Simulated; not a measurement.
The reference is AgBr in the rock salt structure (space group Fm-3m, No. 225; a = 5.7848 Å). Axes: x, y, z lie along the cube axes.

Structures relaxed with r2SCAN/PAW, without spin-orbit coupling.

Base:

Simulated powder pattern, Mo Kα, λ = 0.71073 Å (kinematic, ideal powder, no thermal factors, no anomalous dispersion; the 14 strongest lines at most, above 2 %, up to 2θ = 40°):

| 2θ (°) | I/Imax (%) | hkl |
|---|---|---|
| 12.22 | 4.6 | (111) |
| 14.11 | 100 | (200) |
| 20.01 | 78 | (220) |
| 23.51 | 2.3 | (311) |
| 24.57 | 28 | (222) |
| 28.45 | 14 | (400) |
| 31.89 | 38 | (420) |
| 35.03 | 28 | (422) |

Modification: uniaxial strain ε_yy = +1.39 %, all other strain components held at zero, atoms relaxed at fixed cell.

After the change:

Simulated powder pattern, Mo Kα, λ = 0.71073 Å (kinematic, ideal powder, no thermal factors, no anomalous dispersion; the 14 strongest lines at most, above 2 %, up to 2θ = 40°):

| 2θ (°) | I/Imax (%) | hkl |
|---|---|---|
| 12.16 | 7.0 | (111) |
| 13.92 | 52 | (020) |
| 14.11 | 100 | (200) |
| 19.87 | 79 | (220) |
| 20.01 | 39 | (202) |
| 23.48 | 2.3 | (311) |
| 24.46 | 43 | (222) |
| 28.05 | 7.1 | (040) |
| 28.45 | 14 | (400) |
| 31.53 | 20 | (240) |
| 31.80 | 19 | (420) |
| 31.89 | 19 | (402) |
| 34.70 | 14 | (242) |
| 34.95 | 28 | (422) |

The indices refer to the base's conventional cell; one index is shown for lines that coincide. The space group is now I4/mmm (No. 139).

Whether these cells are dynamically stable was not tested.
